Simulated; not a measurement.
```
BP
1.0
    3.12262     0.00000     0.00000
   -1.56131     2.70427     0.00000
    0.00000     0.00000     5.18439
B P
2 2
Cartesian
  1.56131   0.90142   2.59552
  0.00000   1.80284   0.00333
  1.56131   0.90142   4.53301
  0.00000   1.80284   1.94082
```

All values below come from PBEsol with spin-orbit coupling, rigid bands (plane waves, PAW). Condition of this run: hydrostatic pressure 10 GPa (the target of the relaxation). How the cell was made: cell and atoms relaxed with PBEsol, then loaded as said.

### Question
What conductivity effective mass do dilute electrons have at 300 K?

### Answer
0.41 (x), 0.41 (y), 0.24 (z) mₑ.

### Question
Predict the hole conductivity mass (n e² τ/σ) at 300 K, by direction if it differs.

### Answer
0.43 (x), 0.43 (y), 0.58 (z) mₑ.

### Question
And the band gap?

### Answer
0.56 eV at this level; semilocal functionals usually fall short of the measured gap.

Rigid bands, one relaxation time for all states, no polarons.

BP under load (space group P6_3mc) is not the form stable at room temperature and pressure; it is a metastable, high-pressure, high- or low-temperature or hypothetical form.
